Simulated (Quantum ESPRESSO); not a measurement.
# Worked example: self-consistent single point of ZrO2 (Pbca, 24 atoms in the cell) in Quantum ESPRESSO

Computed with PBEsol, GBRV 1.5 ultrasoft (PBESOL) pseudopotentials (plane waves; Quantum ESPRESSO 7.5).

The input file:

```fortran
&control
 calculation = 'scf',
 prefix = 'zro2',
 outdir = './out',
 pseudo_dir = './',
 tprnfor = .true.,
 tstress = .true.,
/
&system
 ibrav = 8,
 celldm(1) = 9.8621782882,
 celldm(2) = 1.017540296311,
 celldm(3) = 1.957590192457,
 nat = 24,
 ntyp = 2,
 ecutwfc = 40,
 ecutrho = 320,
 occupations = 'fixed',
 nbnd = 100,
/
&electrons
 conv_thr = 1.0d-9,
 mixing_beta = 0.4,
/
ATOMIC_SPECIES
Zr    91.2240  zr_pbesol_v1.uspp.F.UPF
O     15.9990  o_pbesol_v1.2.uspp.F.UPF
ATOMIC_POSITIONS crystal
Zr    0.5409400000    0.8411800000    0.1381500000
Zr    0.4590600000    0.1588200000    0.8618500000
Zr    0.9590600000    0.1588200000    0.6381500000
Zr    0.0409400000    0.8411800000    0.3618500000
Zr    0.0409400000    0.6588200000    0.8618500000
Zr    0.9590600000    0.3411800000    0.1381500000
Zr    0.4590600000    0.3411800000    0.3618500000
Zr    0.5409400000    0.6588200000    0.6381500000
O     0.8346300000    0.6698700000    0.0338000000
O     0.1653700000    0.3301300000    0.9662000000
O     0.6653700000    0.3301300000    0.5338000000
O     0.3346300000    0.6698700000    0.4662000000
O     0.3346300000    0.8301300000    0.9662000000
O     0.6653700000    0.1698700000    0.0338000000
O     0.1653700000    0.1698700000    0.4662000000
O     0.8346300000    0.8301300000    0.5338000000
O     0.2489100000    0.0871100000    0.2245700000
O     0.7510900000    0.9128900000    0.7754300000
O     0.2510900000    0.9128900000    0.7245700000
O     0.7489100000    0.0871100000    0.2754300000
O     0.7489100000    0.4128900000    0.7754300000
O     0.2510900000    0.5871100000    0.2245700000
O     0.7510900000    0.5871100000    0.2754300000
O     0.2489100000    0.4128900000    0.7245700000
K_POINTS automatic
4 3 2  0 0 0
```

The program printed (abridged):

```
     G-vector sticks info
     --------------------
     sticks:   dense  smooth     PW     G-vecs:    dense   smooth      PW
     Sum        2521    1259    357               184637    65267    9901

     bravais-lattice index     =            8
     lattice parameter (alat)  =       9.8622  a.u.
     unit-cell volume          =    1910.6975 (a.u.)^3
     number of atoms/cell      =           24
     number of atomic types    =            2
     number of electrons       =       192.00
     number of Kohn-Sham states=          100
     kinetic-energy cutoff     =      40.0000  Ry
     charge density cutoff     =     320.0000  Ry
     scf convergence threshold =      1.0E-09
     mixing beta               =       0.4000
     number of iterations used =            8  plain     mixing
     Exchange-correlation= SLA  PW   PSX  PSC
                           (   1   4  10   8   0   0   0)

     crystal axes: (cart. coord. in units of alat)
               a(1) = (   1.000000   0.000000   0.000000 )
               a(2) = (   0.000000   1.017540   0.000000 )
               a(3) = (   0.000000   0.000000   1.957590 )

     reciprocal axes: (cart. coord. in units 2 pi/alat)
               b(1) = (  1.000000  0.000000  0.000000 )
               b(2) = (  0.000000  0.982762  0.000000 )
               b(3) = (  0.000000  0.000000  0.510832 )

     ./zr_pbesol_v1.uspp.F.UPF
     Pseudo is Ultrasoft + core correction, Zval = 12.0
     Using radial grid of  887 points,  6 beta functions with:
     Q(r) pseudized with  6 coefficients,  rinner =    1.200   1.200   1.200
                                                       1.200   1.200

     ./o_pbesol_v1.2.uspp.F.UPF
     Pseudo is Ultrasoft + core correction, Zval =  6.0
     Using radial grid of  737 points,  5 beta functions with:
     Q(r) pseudized with  8 coefficients,  rinner =    0.900   0.900   0.900
   [... lines left out ...]
                       cart. coord. in units 2pi/alat
        k(    1) = (   0.0000000   0.0000000   0.0000000), wk =   0.0833333
        k(    2) = (   0.0000000   0.0000000  -0.2554161), wk =   0.0833333
        k(    3) = (   0.0000000   0.3275874   0.0000000), wk =   0.1666667
        k(    4) = (   0.0000000   0.3275874  -0.2554161), wk =   0.1666667
        k(    5) = (   0.2500000   0.0000000   0.0000000), wk =   0.1666667
        k(    6) = (   0.2500000   0.0000000  -0.2554161), wk =   0.1666667
        k(    7) = (   0.2500000   0.3275874   0.0000000), wk =   0.3333333
        k(    8) = (   0.2500000   0.3275874  -0.2554161), wk =   0.3333333
        k(    9) = (  -0.5000000   0.0000000   0.0000000), wk =   0.0833333
        k(   10) = (  -0.5000000   0.0000000  -0.2554161), wk =   0.0833333
        k(   11) = (  -0.5000000   0.3275874   0.0000000), wk =   0.1666667
        k(   12) = (  -0.5000000   0.3275874  -0.2554161), wk =   0.1666667

     Dense  grid:   184637 G-vectors     FFT dimensions: (  60,  60, 120)

     Smooth grid:    65267 G-vectors     FFT dimensions: (  40,  48,  80)

     Initial potential from superposition of free atoms

     starting charge     191.9842, renormalised to     192.0000

     negative rho (up, down):  4.891E-01 0.000E+00
     Self-consistent Calculation

     iteration #  1     ecut=    40.00 Ry     beta= 0.40
     Davidson diagonalization with overlap
     ethr =  1.00E-02,  avg # of iterations =  2.0

     negative rho (up, down):  5.001E-01 0.000E+00

     total energy              =   -1310.18580435 Ry
     estimated scf accuracy    <       8.40152050 Ry

     iteration #  2     ecut=    40.00 Ry     beta= 0.40
     Davidson diagonalization with overlap
     ethr =  4.38E-03,  avg # of iterations =  3.1

     negative rho (up, down):  5.103E-01 0.000E+00

     total energy              =   -1312.49674828 Ry
     estimated scf accuracy    <       0.45353913 Ry

     iteration #  3     ecut=    40.00 Ry     beta= 0.40
     Davidson diagonalization with overlap
     ethr =  2.36E-04,  avg # of iterations =  4.4

     negative rho (up, down):  5.181E-01 0.000E+00

     total energy              =   -1312.49575790 Ry
     estimated scf accuracy    <       0.16986214 Ry

   [... 9 blocks of this kind left out ...]

     iteration # 13     ecut=    40.00 Ry     beta= 0.40
     Davidson diagonalization with overlap
     ethr =  9.71E-11,  avg # of iterations =  3.6

     negative rho (up, down):  5.213E-01 0.000E+00

     total energy              =   -1312.55100522 Ry
     estimated scf accuracy    <          4.9E-09 Ry

     iteration # 14     ecut=    40.00 Ry     beta= 0.40
     Davidson diagonalization with overlap
     ethr =  2.55E-12,  avg # of iterations =  4.1

     negative rho (up, down):  5.213E-01 0.000E+00
     End of self-consistent calculation

          k = 0.0000 0.0000 0.0000 (  8101 PWs)   bands (ev):

   -37.0537 -37.0265 -37.0100 -36.9959 -36.9922 -36.9826 -36.9800 -36.9762
   -15.7428 -15.6787 -15.6627 -15.6356 -15.4986 -15.4237 -15.4193 -15.4047
   -15.3305 -15.2727 -15.2601 -15.1841 -15.1383 -15.1277 -15.1165 -15.1050
   -15.0994 -15.0964 -15.0324 -15.0274 -14.9943 -14.9861 -14.9473 -14.9376
    -7.1104  -6.5134  -6.0999  -5.9749  -5.9531  -5.9219  -5.8807  -5.7500
    -5.6092  -5.2798  -5.2384  -5.1839  -5.1835  -5.1412  -5.0289  -4.8932
     5.2171   5.3243   5.3584   5.6730   5.7603   5.7985   5.9993   6.0023
     6.1001   6.3859   6.4189   6.4672   6.7833   7.0099   7.0920   7.2370
     7.4178   7.5734   7.6448   7.6772   7.6815   7.7325   7.7875   8.1118
     8.1872   8.2442   8.2956   8.3962   8.5410   8.8380   8.9370   8.9455
     9.0386   9.0463   9.0550   9.0642   9.1300   9.3856   9.4902   9.4950
     9.7036   9.8032   9.8876   9.9444  10.0484  10.0709  10.3947  10.4327
    13.9978  14.5010  14.6741  14.7994

          k = 0.0000 0.0000-0.2554 (  8162 PWs)   bands (ev):

   -37.0440 -37.0440 -36.9943 -36.9943 -36.9924 -36.9924 -36.9779 -36.9779
   -15.6586 -15.6586 -15.6525 -15.6525 -15.5961 -15.5961 -15.3850 -15.3850
   -15.2024 -15.2024 -15.2007 -15.2007 -15.1499 -15.1499 -15.1241 -15.1241
   -15.0815 -15.0815 -15.0660 -15.0660 -15.0008 -15.0008 -14.9437 -14.9437
    -6.8685  -6.8685  -5.9643  -5.9643  -5.9576  -5.9576  -5.9005  -5.9005
    -5.2616  -5.2616  -5.2241  -5.2241  -5.1501  -5.1501  -5.0548  -5.0548
     5.5270   5.5270   5.5608   5.5608   5.7223   5.7223   5.9096   5.9096
     5.9200   5.9200   6.2656   6.2656   7.1133   7.1133   7.1176   7.1176
     7.5769   7.5769   7.5958   7.5958   7.7382   7.7382   7.9736   7.9736
     8.4572   8.4572   8.5881   8.5881   8.7385   8.7385   8.8067   8.8067
     8.9226   8.9226   9.0232   9.0232   9.3136   9.3136   9.5513   9.5513
     9.6556   9.6556   9.8658   9.8658   9.9164   9.9164  10.4034  10.4034
    14.2939  14.2939  14.6255  14.6255

   [... 10 blocks of this kind left out ...]

   [... lines left out ...]
     highest occupied, lowest unoccupied level (ev):    10.4327   13.9978
!    total energy              =   -1312.55100522 Ry
   [... lines left out ...]
     atom   13 type  2   force =     0.00007520    0.00175318    0.00031569
     atom   14 type  2   force =    -0.00007520   -0.00175318   -0.00031569
     atom   15 type  2   force =    -0.00007520   -0.00175318    0.00031569
     atom   16 type  2   force =     0.00007520    0.00175318   -0.00031569
     atom   17 type  2   force =    -0.00035265    0.00081389    0.00125882
     atom   18 type  2   force =     0.00035265   -0.00081389   -0.00125882
     atom   19 type  2   force =     0.00035265   -0.00081389    0.00125882
     atom   20 type  2   force =    -0.00035265    0.00081389   -0.00125882
     atom   21 type  2   force =    -0.00035265   -0.00081389   -0.00125882
     atom   22 type  2   force =     0.00035265    0.00081389    0.00125882
     atom   23 type  2   force =     0.00035265    0.00081389   -0.00125882
     atom   24 type  2   force =    -0.00035265   -0.00081389    0.00125882

     Total force =     0.011157     Total SCF correction =     0.000020

     negative rho (up, down):  5.213E-01 0.000E+00
          total   stress  (Ry/bohr**3)                   (kbar)     P=      -31.16
  -0.00020786   0.00000000   0.00000000          -30.58        0.00        0.00
   0.00000000  -0.00021015   0.00000000            0.00      -30.91        0.00
   0.00000000   0.00000000  -0.00021750            0.00        0.00      -32.00

   JOB DONE.
```

The run converged in 14 iterations.

The starting cell comes from a database of computed structures (which also holds hypothetical and non-ambient phases and stackings), without a prior relaxation at this level. With a pressure of about -3 GPa the cell is away from its equilibrium volume at this level.

Cost on one core of a shared machine: roughly 5 min.
